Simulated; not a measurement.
CsSnBr₃ under load (space group Pm-3m): band-edge transport data

Data:

```xyz
5
Lattice="5.4717 0.0000 0.0000 0.0000 5.4717 0.0000 0.0000 0.0000 5.4717" Properties=species:S:1:pos:R:3 pbc="T T T"
Cs     0.0000     0.0000     0.0000
Sn     2.7358     2.7358     2.7358
Br     2.7358     0.0000     2.7358
Br     0.0000     2.7358     2.7358
Br     2.7358     2.7358     0.0000
```

Level of theory: PBEsol with spin-orbit coupling, rigid bands (plane waves, PAW). Condition of this run: hydrostatic pressure 5 GPa (the target of the relaxation). How the cell was made: cell and atoms relaxed with PBEsol, then loaded as said.

band gap: 0.37 eV
electron conductivity mass (300 K, dilute): 0.33 mₑ
hole conductivity mass (300 K, dilute): 0.29 mₑ
effective density of states N_c (300 K): 3.1e19 cm⁻³
effective density of states N_v (300 K): 2.1e19 cm⁻³
density-of-states mass, electrons: 1.14 mₑ
density-of-states mass, holes: 0.88 mₑ
Seebeck coefficient, n-type 1e19 cm⁻³, 300 K: -289 μV/K
best n-type power factor at 300 K for τ = 10 fs (best axis; densities from 1e16 to 1e21 cm⁻³ tried, whether or not they can be reached): 9.4 μW/(cm·K²) at 3e19 cm⁻³
Seebeck coefficient, p-type 1e19 cm⁻³, 300 K: 240 μV/K
best p-type power factor at 300 K for τ = 10 fs (best axis; densities from 1e16 to 1e21 cm⁻³ tried, whether or not they can be reached): 6.9 μW/(cm·K²) at 3e19 cm⁻³

Rigid bands; masses and Seebeck coefficients take one relaxation time τ for all states and one kind of carrier; polarons and phonon drag are left out. PBEsol with spin-orbit coupling puts the gaps of tin halide perovskites far too low. The heavy band edges, with densities of states that peak just past them, suggest that under this load the bands have crossed and a gap has reopened between inverted bands. The real crystal may keep the normal band order, with a different gap and different masses.

CsSnBr3 under load (space group Pm-3m): a high-temperature phase held by its symmetry.
